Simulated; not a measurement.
Cell and atoms of amorphous In9Ga9Zn9O39B2:

```yaml
crystal:
  lattice:
    - [9.01472, -0.09997, 0.01931]
    - [-0.09997, 9.77756, 0.14785]
    - [0.01931, 0.14785, 9.72314]
  atoms:
    - { symbol: In, position: [0.09446, 0.16913, 0.72234] }
    - { symbol: In, position: [0.61681, 0.01362, 0.18700] }
    - { symbol: In, position: [0.61079, 0.60657, 0.53948] }
    - { symbol: In, position: [0.25544, 0.53747, 0.50433] }
    - { symbol: In, position: [0.94740, 0.67512, 0.65771] }
    - { symbol: In, position: [0.29671, 0.99878, 0.99089] }
    - { symbol: In, position: [0.40583, 0.33307, 0.77724] }
    - { symbol: In, position: [0.87102, 0.45833, 0.28459] }
    - { symbol: In, position: [0.57291, 0.79964, 0.85215] }
    - { symbol: Ga, position: [0.27731, 0.62370, 0.88234] }
    - { symbol: Ga, position: [0.29865, 0.09389, 0.35256] }
    - { symbol: Ga, position: [0.83584, 0.77285, 0.30890] }
    - { symbol: Ga, position: [0.94012, 0.19506, 0.02090] }
    - { symbol: Ga, position: [0.23344, 0.86876, 0.64308] }
    - { symbol: Ga, position: [0.55055, 0.35102, 0.34853] }
    - { symbol: Ga, position: [0.99653, 0.47528, 0.95289] }
    - { symbol: Ga, position: [0.56982, 0.50305, 0.04416] }
    - { symbol: Ga, position: [0.53143, 0.95901, 0.53146] }
    - { symbol: Zn, position: [0.27275, 0.32253, 0.10470] }
    - { symbol: Zn, position: [0.77396, 0.30434, 0.61706] }
    - { symbol: Zn, position: [0.83988, 0.98213, 0.70369] }
    - { symbol: Zn, position: [0.44730, 0.76365, 0.28918] }
    - { symbol: Zn, position: [0.98326, 0.84219, 0.91321] }
    - { symbol: Zn, position: [0.85203, 0.10907, 0.39534] }
    - { symbol: Zn, position: [0.03504, 0.99140, 0.19563] }
    - { symbol: Zn, position: [0.15039, 0.66525, 0.17239] }
    - { symbol: Zn, position: [0.64528, 0.11489, 0.85828] }
    - { symbol: O, position: [0.81295, 0.79287, 0.79510] }
    - { symbol: O, position: [0.33183, 0.81129, 0.80691] }
    - { symbol: O, position: [0.93670, 0.65065, 0.20080] }
    - { symbol: O, position: [0.29458, 0.51014, 0.73009] }
    - { symbol: O, position: [0.47266, 0.44423, 0.49840] }
    - { symbol: O, position: [0.06851, 0.41886, 0.41059] }
    - { symbol: O, position: [0.53600, 0.98524, 0.98239] }
    - { symbol: O, position: [0.74605, 0.32215, 0.41506] }
    - { symbol: O, position: [0.85590, 0.06050, 0.90325] }
    - { symbol: O, position: [0.14400, 0.14399, 0.08510] }
    - { symbol: O, position: [0.89956, 0.14692, 0.59511] }
    - { symbol: O, position: [0.30000, 0.14138, 0.81973] }
    - { symbol: O, position: [0.10935, 0.17643, 0.36996] }
    - { symbol: O, position: [0.00775, 0.30862, 0.86050] }
    - { symbol: O, position: [0.81958, 0.65626, 0.46785] }
    - { symbol: O, position: [0.46171, 0.66008, 0.99539] }
    - { symbol: O, position: [0.45643, 0.35217, 0.99290] }
    - { symbol: O, position: [0.61420, 0.96628, 0.70240] }
    - { symbol: O, position: [0.75153, 0.51092, 0.93505] }
    - { symbol: O, position: [0.59538, 0.59284, 0.75407] }
    - { symbol: O, position: [0.36946, 0.96629, 0.22594] }
    - { symbol: O, position: [0.61755, 0.27233, 0.74713] }
    - { symbol: O, position: [0.12241, 0.85689, 0.06287] }
    - { symbol: O, position: [0.14508, 0.71915, 0.55773] }
    - { symbol: O, position: [0.29949, 0.62569, 0.30416] }
    - { symbol: O, position: [0.19327, 0.50853, 0.03771] }
    - { symbol: O, position: [0.93199, 0.36725, 0.10562] }
    - { symbol: O, position: [0.32746, 0.00705, 0.52890] }
    - { symbol: O, position: [0.05433, 0.64175, 0.85609] }
    - { symbol: O, position: [0.62959, 0.48528, 0.22452] }
    - { symbol: O, position: [0.94806, 0.92051, 0.36312] }
    - { symbol: O, position: [0.07027, 0.94497, 0.72944] }
    - { symbol: O, position: [0.39485, 0.25231, 0.27619] }
    - { symbol: O, position: [0.62561, 0.06533, 0.39985] }
    - { symbol: O, position: [0.48412, 0.77555, 0.49981] }
    - { symbol: O, position: [0.83143, 0.10658, 0.17813] }
    - { symbol: O, position: [0.21088, 0.29178, 0.56574] }
    - { symbol: O, position: [0.65242, 0.80450, 0.22817] }
    - { symbol: O, position: [0.82229, 0.48920, 0.69689] }
    - { symbol: B, position: [0.72160, 0.52582, 0.79829] }
    - { symbol: B, position: [0.12609, 0.29219, 0.44760] }
```

Methods: PBE, scalar-relativistic without spin-orbit coupling; r2SCAN, scalar-relativistic without spin-orbit coupling; HSE06, scalar-relativistic without spin-orbit coupling. Neutral PBE cell, which sets geometry, pressure and energy: sampling: a 2×2×2 Γ-centred mesh; Fermi-Dirac width 0.02 eV; no spin polarisation. Exact exchange is cut at the faces of this 9 Å cell, which leaves hybrid gaps a finite-size error.

Preparation: random packing, a CHGNet melt and quench, and a DFT relaxation. O atoms were pushed apart during the dynamics, to hinder bonds among them. The hot cell started wider than the set density and was brought back towards it in steps. It is the lowest in DFT energy of 2 quenches. It is a model cell: composition and starting density were chosen by hand, and all elements were melted together. No dispersion term was used. The quench was far faster than any real one, so the model tends to hold more defects than a real film. One small periodic cell is one sample of the glass; other quenches scatter about these values. The volume was held where the preparation left it and the shape relaxed.

Question: Give the pressure and the spacing of the highest filled and lowest empty levels.

Answer: 
```yaml
Pressure on a 2×2×2 Γ-centred mesh: 1.98 GPa
Largest force and stress component on that mesh (the relaxation ran on the zone centre alone): 0.06 eV/Å and 2.1 GPa
Level gap on a 2×2×2 Γ-centred mesh (PBE): 0.97 eV
Level gap at the zone centre (PBE): 1.02 eV
Level gap at the zone centre (r2SCAN): 1.47 eV
Level gap at the zone centre (HSE06): 2.61 eV
Distance between the nearest levels spread over more than a fifth of the atoms or a third of the atoms of their main element (six at least) (PBE, zone centre): 1.08 eV
```

Question: At PBE and the zone centre, how localised are the states just below and above the Fermi level (participation number: the atoms over which a state spreads)?

Answer: The highest filled state is spread over 7.3 atoms' worth, largest on O52, with weights by element (charge in smoothed Voronoi cells) O 0.84, Zn 0.13, In 0.01. The lowest empty state is spread over 60.4 atoms' worth, largest on In6, with weights by element (charge in smoothed Voronoi cells) O 0.51, In 0.22, Zn 0.15.

At PBE the levels at the filled edge of the gap are localised (band-tail or defect states).

Cut-offs for bonds: In-In 3.12 Å, In-Ga 2.90 Å, In-Zn 2.90 Å, In-O 2.50 Å, In-B 2.49 Å, Ga-Ga 2.68 Å, Ga-Zn 2.68 Å, Ga-O 2.40 Å, Ga-B 2.27 Å, Zn-Zn 2.68 Å, Zn-O 2.60 Å, Zn-B 2.27 Å, O-O 1.58 Å, O-B 1.80 Å, B-B 1.97 Å. Two cations that share two anions don't count as bonded, nor two that share one unless they lie closer than In-In 3.04 Å, In-Ga 2.82 Å, In-Zn 2.82 Å, In-B 2.42 Å, Ga-Ga 2.61 Å, Ga-Zn 2.61 Å, Ga-B 2.20 Å, Zn-Zn 2.61 Å, Zn-B 2.20 Å, B-B 1.80 Å.

Added carriers, by the program with PBE, scalar-relativistic without spin-orbit coupling on the zone centre alone. Charged cells keep the cell fixed and stand in a uniform background, with no image correction, at a width of 0.01 eV; where the count is odd the moment is locked at 1 μB, unless the neutral cell bore moments. Each starts from the undistorted neutral geometry alone. PBE's self-interaction favours spread-out carriers, so it can miss traps that a hybrid finds.

Question: What happens at PBE when the cell takes an extra electron and the atoms relax?

Answer: Relaxation lowers the charged cell by 0.01 eV. The largest moves are O42 0.03 Å, In5 0.02 Å, In9 0.02 Å, O32 0.02 Å. The level that holds the added charge spreads over 60.2 atoms' worth, most on In5 (weight 0.03): a carrier spread over the cell. No bond crosses its cut-off with a change of over 0.15 Å (metal-metal contacts aside). Made neutral again at that geometry, the cell lies +0.01 eV from the neutral start.

Question: What happens at PBE when the cell takes a hole and the atoms relax?

Answer: Relaxation lowers the charged cell by 0.08 eV. The largest moves are O36 0.20 Å, Zn23 0.14 Å, O41 0.14 Å, O63 0.11 Å. The level that was emptied spreads over 11.5 atoms' worth, most on O36 (weight 0.20): a partly localised carrier. Bonds broken: Zn23-O36. Made neutral again at that geometry, the cell lies +0.15 eV from the neutral start.
